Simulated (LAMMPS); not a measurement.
Molecular dynamics of a melt made from Pt (fcc), 4000 atoms, at 2550 K and 0 GPa, brought to that temperature within a few picoseconds.

Method: classical MD, pair style eam, the elements' _u3.eam files (universal-3 set of Foiles, Baskes and Daw) (LAMMPS).

```
Property                                                                                                                              Value
-----------------------------------------------------------------------------------------  ------------------------------------------------
state found                                                                                                                          liquid
density                                                                                                                19.080 ± 0.003 g/cm³
volume per atom                                                                                                           16.978 ± 0.003 Å³
enthalpy per atom                                                                                                       -4.8672 ± 0.0008 eV
first peak of g(r)                                                                                                       2.66 Å, height 2.1
coordination number                                                                                                12.9 (counted to 3.78 Å)
most common Pt-Pt-Pt angle                                                                 in the 3° bin centred on 55.5° (mean of all 96°)
self-diffusion coefficient of Pt (not corrected for cell size; error set to 5 % at least)                         (7.4 ± 0.4) × 10^-5 cm²/s
mean frequency of the velocity spectrum                                                                                             2.1 THz
cost                                                                                                           very roughly 10 core-minutes
```

Potential: the _u3.eam files of the LAMMPS distribution; the Cu file's header cites Foiles et al, Phys Rev B, 33, 7983 (1986).

States go by the mean squared displacement: a species diffuses where it passes 1.5 Å², still rises and gives D over 1e-6 cm²/s; a crystal has left its structure where atoms lie 0.35 Å off their sites on average or a cubic box changes its shape by 3 %.

Uncertainties are statistical and leave out the potential's own error.

```
angle (°)  probability per degree, Pt-Pt-Pt
---------  --------------------------------
28.50                                0.0000
31.50                                0.0001
34.50                                0.0005
37.50                                0.0016
40.50                                0.0039
43.50                                0.0068
46.50                                0.0093
49.50                                0.0111
52.50                                0.0120
55.50                                0.0120
58.50                                0.0117
61.50                                0.0108
64.50                                0.0097
67.50                                0.0088
70.50                                0.0080
73.50                                0.0076
76.50                                0.0073
79.50                                0.0074
82.50                                0.0076
85.50                                0.0079
88.50                                0.0083
91.50                                0.0088
94.50                                0.0091
97.50                                0.0094
100.5                                0.0096
103.5                                0.0096
106.5                                0.0098
109.5                                0.0096
112.5                                0.0091
115.5                                0.0089
118.5                                0.0085
121.5                                0.0082
124.5                                0.0078
127.5                                0.0073
130.5                                0.0069
133.5                                0.0066
136.5                                0.0062
139.5                                0.0059
142.5                                0.0055
145.5                                0.0053
148.5                                0.0049
151.5                                0.0044
154.5                                0.0040
157.5                                0.0036
160.5                                0.0032
163.5                                0.0027
166.5                                0.0023
169.5                                0.0017
172.5                                0.0012
175.5                                0.0007
178.5                                0.0002
```

| r (Å) | g(r) |
|---|---|
| 1.780 | 0.000 |
| 1.820 | 0.001 |
| 1.860 | 0.003 |
| 1.900 | 0.009 |
| 1.940 | 0.024 |
| 1.980 | 0.043 |
| 2.020 | 0.081 |
| 2.060 | 0.135 |
| 2.100 | 0.209 |
| 2.140 | 0.298 |
| 2.180 | 0.421 |
| 2.220 | 0.528 |
| 2.260 | 0.709 |
| 2.300 | 0.891 |
| 2.340 | 1.07 |
| 2.380 | 1.29 |
| 2.420 | 1.47 |
| 2.460 | 1.59 |
| 2.500 | 1.83 |
| 2.540 | 1.89 |
| 2.580 | 2.02 |
| 2.620 | 2.05 |
| 2.660 | 2.09 |
| 2.700 | 2.07 |
| 2.740 | 2.02 |
| 2.780 | 1.98 |
| 2.820 | 1.89 |
| 2.860 | 1.81 |
| 2.900 | 1.70 |
| 2.940 | 1.62 |
| 2.980 | 1.53 |
| 3.020 | 1.45 |
| 3.060 | 1.35 |
| 3.100 | 1.27 |
| 3.140 | 1.18 |
| 3.180 | 1.09 |
| 3.220 | 1.05 |
| 3.260 | 1.00 |
| 3.300 | 0.944 |
| 3.340 | 0.874 |
| 3.380 | 0.846 |
| 3.420 | 0.818 |
| 3.460 | 0.777 |
| 3.500 | 0.755 |
| 3.540 | 0.733 |
| 3.580 | 0.721 |
| 3.620 | 0.708 |
| 3.660 | 0.683 |
| 3.700 | 0.675 |
| 3.740 | 0.688 |
| 3.780 | 0.683 |
| 3.820 | 0.682 |
| 3.860 | 0.683 |
| 3.900 | 0.681 |
| 3.940 | 0.697 |
| 3.980 | 0.708 |
| 4.020 | 0.722 |
| 4.060 | 0.724 |
| 4.100 | 0.764 |
| 4.140 | 0.779 |
| 4.180 | 0.794 |
| 4.220 | 0.821 |
| 4.260 | 0.846 |
| 4.300 | 0.865 |
| 4.340 | 0.877 |
| 4.380 | 0.928 |
| 4.420 | 0.941 |
| 4.460 | 0.969 |
| 4.500 | 0.991 |
| 4.540 | 1.01 |
| 4.580 | 1.04 |
| 4.620 | 1.06 |
| 4.660 | 1.09 |
| 4.700 | 1.11 |
| 4.740 | 1.11 |
| 4.780 | 1.15 |
| 4.820 | 1.17 |
| 4.860 | 1.16 |
| 4.900 | 1.18 |
| 4.940 | 1.19 |
| 4.980 | 1.19 |
| 5.020 | 1.19 |
| 5.060 | 1.18 |
| 5.100 | 1.19 |
| 5.140 | 1.18 |
| 5.180 | 1.17 |
| 5.220 | 1.16 |
| 5.260 | 1.14 |
| 5.300 | 1.13 |
| 5.340 | 1.12 |
| 5.380 | 1.09 |
| 5.420 | 1.10 |
| 5.460 | 1.07 |
| 5.500 | 1.06 |
| 5.540 | 1.04 |
| 5.580 | 1.02 |
| 5.620 | 1.02 |
| 5.660 | 1.00 |
| 5.700 | 0.985 |
| 5.740 | 0.970 |
| 5.780 | 0.955 |
| 5.820 | 0.940 |
| 5.860 | 0.926 |
